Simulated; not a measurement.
Hypothetical R-3m PdI2 under a change: two layers a cell, second turned by 180° and not shifted, start P6_3/mmc

Start from PdI₂ in the CdCl2 type structure (space group R-3m, No. 166; a = 3.933 Å, c = 17.468 Å (hexagonal axes); a hypothetical phase, not in the database extracts checked; layered, stacked along the Cartesian z axis).

Perturbation: the layers are restacked (two layers a cell, second turned by 180° and not shifted, start P6_3/mmc; a/√3 is a third of the long diagonal of a hexagonal layer's cell, and shifts in brackets are in units of the in-plane vectors) and relaxed.

Method: DFT with PBEsol-D3(BJ), PAW potentials and a 420 eV plane-wave cutoff, spin-orbit coupling left out. Γ-centred 14×14×4 mesh, Fermi–Dirac width 0.05 eV, for the changed cell.

Density: 6.90 g/cm³ (base 7.67 g/cm³)
Shortest interatomic distance: 2.744 Å (base 2.746 Å)
Energy relative to the base (σ→0): +0.08 eV/atom (to 0.01 eV only: unlike meshes or grids)
Band gap: zero (base zero)

Final structure:

```xyz
6
Lattice="3.8854 0.0000 0.0000 -1.9427 3.3648 0.0000 0.0000 0.0000 13.2624" Properties=species:S:1:pos:R:3 pbc="T T T"
I      1.9427     1.1216     5.0510
Pd     0.0000     0.0000     6.6312
I      0.0000     2.2432     8.2114
I      0.0000     2.2432    11.6822
Pd     0.0000     0.0000     0.0000
I      1.9427     1.1216     1.5802
```

Stability against distortions was not tested. The final runs are not spin-polarised. PdI2 has a high density of states at the Fermi level and may be magnetic at this level.
